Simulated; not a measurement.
# Localised support functions against plane waves: sphere centred on an atom, 123 atoms under the ending, 1.35 nm across, dimers on {100} faces, H-ended

Zinc-blende SiC nanocrystal, Si55C68H76, 199 atoms, zone centre alone, PBE, plane waves to 420 eV, one geometry. Rule: support functions less plane waves on one geometry. Scalar-relativistic, no spin-orbit coupling.

```tsv
pair	free energy, first less second (meV/atom)	force difference, rms (meV/Å)	largest (meV/Å)	gaps (eV)	cost of the first against the second (rough)
support functions, medium against plane waves	-2.36	4.0	11	2.840 / 2.840	6
```
